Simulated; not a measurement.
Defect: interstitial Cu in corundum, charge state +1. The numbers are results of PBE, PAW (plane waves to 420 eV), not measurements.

270-site cell at the relaxed PBE lattice, the Γ point alone, smearing 0.01 eV, spin-restricted, no finite-size correction. No zero-point or tunnelling terms. The charge state is imposed; whether it is stable for some Fermi level was not computed. Sites that were not tried may lie lower.

Barriers: single points on a 2×2×2 k-point mesh shifted by half a step along c at the bands' geometries.

A. a direct jump of one Cu atom; the atom moves 3.53 Å along (-0.67, -0.33, 0.17) of the unit cell; the moving atom starts with neighbours 2 Al at 2.21; 6 O at 2.09 Å and ends with 2 Al at 2.21; 6 O at 2.09 Å; saddle order not checked.
B. a concerted move, in which Cu travels most; the atom moves 2.96 Å along (0.32, 0.71, -0.01) of the unit cell; at the end the Cu atom holds a host Al site and a host atom stands off its site; the moving atom starts with neighbours 2 Al at 2.21; 6 O at 2.09 Å and ends with Al at 2.21, Al at 2.35; O at 1.94, O at 1.97, O at 2.06, O at 2.09, O at 2.28, O at 2.34 Å; saddle order not checked.

**Question.** Rank these by forward barrier (lowest first), as PBE, PAW gives it.

**Answer.** B (1.63 eV), A (2.27 eV)
